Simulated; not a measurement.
## What uniaxial strain ε_zz = −2.00 % does to PtSe2

Start from PtSe2 in the CdI2 type structure (space group P-3m1, No. 164; a = 3.739 Å, c = 4.635 Å; layered; relaxed with 0.1 eV smearing). Axes: x lies along a and z along c of the hexagonal cell.

Perturbation: the cell is compressed by 2.00 % along z with no lateral relaxation, atoms relaxed at fixed cell.

Level of theory: Kohn–Sham DFT with the PBEsol-D3(BJ) functional, run with PAW and 420 eV plane waves, no spin-orbit coupling. Γ-centred 18×18×13 mesh, Fermi–Dirac width 0.1 eV.

The volume per atom shrinks by 0.37 Å³, from 18.70 Å³ to 18.33 Å³ and the shortest interatomic distance falls by 0.0053 Å, from 2.500 Å to 2.494 Å. The energy increases by 2.3 meV/atom and the pressure (mean of the normal stresses, compression positive) goes from zero to 1.5 GPa. The band gap is still zero and the largest internal atomic displacement amounts to 0.015 Å. The stress (xx, yy, zz, yz, xz, xy; compression positive) is (1.3, 1.3, 2.0, 0.0, 0.0, 0.0) GPa.

Stability against distortions was not tested. All final runs are without spin polarisation.
